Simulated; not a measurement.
# H2S on monolayer 1H MoS2, one in a 3x3 cell, started at the site 'top S'

Host crystal: monolayer 1H MoS2, with a band gap (PBE, scalar-relativistic without spin-orbit coupling).

Method: PBE with D3(BJ) dispersion (plane waves to 420 eV, PAW).

Set-up: 30 atoms; mesh 2x2x1; 0.01 eV smearing; dipole correction on; 1 atoms held, the rest relaxed; no symmetry held; no spin, no spin-orbit, no U. At the end no host atom lies within bonding distance. In D3-corrected PBE it is, or lies within 0.03 eV of, the lowest of the starts that converged.

```json
{
  "adsorption energy against H2S(g)": "-0.22 eV",
  "change_of_the_step_from_the_bottom_to_the_top_vacuum_level_against_the_clean_slab": "0.22 eV",
  "energy_released_by_relaxation": "0.71 eV",
  "height of the binding atom over the mean of the host atoms within 0.3 Å of the top one": "3.334 Å",
  "nearest_host_atoms_of_the_binding_atom": "S at 3.75 Å, S at 3.84 Å, S at 3.84 Å",
  "largest_move_of_a_host_atom": "0.01 Å",
  "note": "in the relaxation the adsorbate left its starting site by 1.7 Å",
  "cost": "roughly 25 core-minutes"
}
```

A negative adsorption energy means that the adsorbate is more stable on the surface than in its reference.
